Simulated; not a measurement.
Input and output of a self-consistent single point for HgS (Fm-3m, 2 atoms in the cell) (unnamed code).

Computed with PBEsol, harder PAW files (source: dft) made with PBE (plane waves; the unnamed code).

The change in words: lattice scaled by 0.98; basis.ecutwfc: 30.9 Ry → 50.7 Ry; hamiltonian.pseudopotentials: {kind: paw} (the program's default PAW files) → {kind: paw, source: dft}. Reference geometry:
```
CELL_PARAMETERS angstrom
      0.00000     2.77681     2.77681
      2.77681     0.00000     2.77681
      2.77681     2.77681     0.00000
ATOMIC_POSITIONS crystal
  Hg 0.00000 0.00000 0.00000
  S  0.50000 0.50000 0.50000
```

Reference input (self-consistent single point, DFT, PBEsol, plane waves, default PAW files made with PBE): basis.ecutwfc = 30.9 Ry; kpoints.mp_grid.grid = 10 10 10; hamiltonian.xc = pbesol; hamiltonian.pseudopotentials = {kind: paw} (the program's default PAW files); scf.occupations.method = fermi_dirac; scf.occupations.width = 0.0073 Ry. This run's input differs from it in these lines:

Unnamed-code input:
```diff
@@ -2,5 +2,5 @@
   lattice:
-    - [0.00000000, 2.77681100, 2.77681100]
-    - [2.77681100, 0.00000000, 2.77681100]
-    - [2.77681100, 2.77681100, 0.00000000]
+    - [0.00000000, 2.72127500, 2.72127500]
+    - [2.72127500, 0.00000000, 2.72127500]
+    - [2.72127500, 2.72127500, 0.00000000]
   atoms:
@@ -9,3 +9,3 @@
 basis:
-  ecutwfc: 30.9 Ry
+  ecutwfc: 50.7 Ry
 kpoints:
@@ -17,2 +17,3 @@
     kind: paw
+    source: dft
 scf:
```

Log, with long lists cut:

```
SCF iter   1: F=—  HF=-14586.262562 eV  |F-HF|=—  |Δ(HF+E_count)|=         —  Δρ=2.26e-2  dr2=1.65e-1  ethr=3.10e-3  ⟨swp⟩=6.3  Hψ=4546  notcnv=0
all-band conjugate gradients solve this SCF's bands
preconditioner: auto → Kerker (q_TF=auto, 2.536 Å⁻¹)
SCF iter   2: F=—  HF=-14586.235246 eV  |F-HF|=—  |Δ(HF+E_count)|=   2.73e-2  Δρ=1.34e-2  dr2=5.80e-2  ethr=6.35e-4  ⟨swp⟩=1.2  Hψ=1183  notcnv=0
SCF iter   3: F=—  HF=-14586.222065 eV  |F-HF|=—  |Δ(HF+E_count)|=   1.32e-2  Δρ=1.76e-3  dr2=8.86e-4  ethr=2.23e-4  ⟨swp⟩=2.1  Hψ=999  notcnv=0
SCF iter   4: F=—  HF=-14586.222279 eV  |F-HF|=—  |Δ(HF+E_count)|=   2.14e-4  Δρ=3.26e-4  dr2=1.93e-5  ethr=3.41e-6  ⟨swp⟩=2.1  Hψ=1349  notcnv=0
SCF iter   5: F=—  HF=-14586.222299 eV  |F-HF|=—  |Δ(HF+E_count)|=   1.96e-5  Δρ=4.58e-5  dr2=6.50e-7  ethr=7.44e-8  ⟨swp⟩=2.0  Hψ=1231  notcnv=0
SCF iter   6: F=-14586.222299 eV  HF=-14586.222299 eV  |F-HF|=3.45e-8  |Δ(HF+E_count)|=   6.98e-7  Δρ=1.02e-5  dr2=4.31e-8  ethr=3.85e-10  ⟨swp⟩=8.0  Hψ=4626  notcnv=0
SCF 1 converged in 6 iterations: F = -14586.222299 eV  dr2 = 4.31e-8
Free energy (F): -14586.222299 eV
Internal energy: -14586.196484 eV  (E = F + TS)
E sigma→0 (E₀):  -14586.209392 eV
Entropy (-TS):   -0.025815 eV (-12.907 meV/atom)
Fermi energy:    11.602640 eV
--- Forces (eV/Å), atoms counted from 1 ---
  atom   1  Hg    -0.00000000     0.00000000     0.00000000
  atom   2  S     -0.00000000     0.00000000     0.00000000
--- Stress (GPa, compression-positive) ---
        0.513847       0.000000       0.000000
        0.000000       0.513847      -0.000000
        0.000000      -0.000000       0.513847
  P = ⅓ Tr σ = 0.5138 GPa (5.138 kbar)
  The stress holds the Pulay correction. Without it, at fixed plane waves, as pw.x and ABINIT print it: P = 0.5067 GPa
```

The run converged in 6 iterations. Against the reference run the pressure goes from -3.88 to 0.51 GPa.

The starting cell comes from a database of computed structures (which also holds hypothetical and non-ambient phases and stackings), without a prior relaxation at this level. Its lattice was rescaled by up to half a per cent. For this run, on top of that: lattice scaled by 0.98. The unnamed code's pressure includes its estimate of the finite-basis (Pulay) stress. The run gives no clean gap (levels at the Fermi energy touch, overlap or are partly filled at this smearing), which alone does not show that the compound is a metal.
